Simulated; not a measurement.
Response to strain in W

Take W in the bcc (W type) structure (space group Im-3m, No. 229; relaxed with 0.1 eV smearing) as the base.

```xyz
1
Lattice="-1.5919 1.5919 1.5919 1.5919 -1.5919 1.5919 1.5919 1.5919 -1.5919" Properties=species:S:1:pos:R:3 pbc="T T T"
W      0.0000     0.0000     0.0000
```

Cartesian axes are those of the cell as printed.

Strains are applied to the cell and any free atomic positions relax.

All numbers come from DFT with PBE, PAW potentials and a 420 eV plane-wave cutoff, without spin-orbit coupling.

Candidates:
(a) uniaxial strain ε_zz = +1.00 %
(b) uniaxial strain ε_zz = −3.00 %
(c) uniaxial strain ε_zz = +3.00 %

Notes on the quantities. energy relative to the base: free energy F.

Order them by energy relative to the base, highest first.

(b) uniaxial strain ε_zz = −3.00 % (+25 meV/atom), (c) uniaxial strain ε_zz = +3.00 % (+22 meV/atom), (a) uniaxial strain ε_zz = +1.00 % (+2.5 meV/atom)

No phonon test of stability was made. All final runs are without spin polarisation.
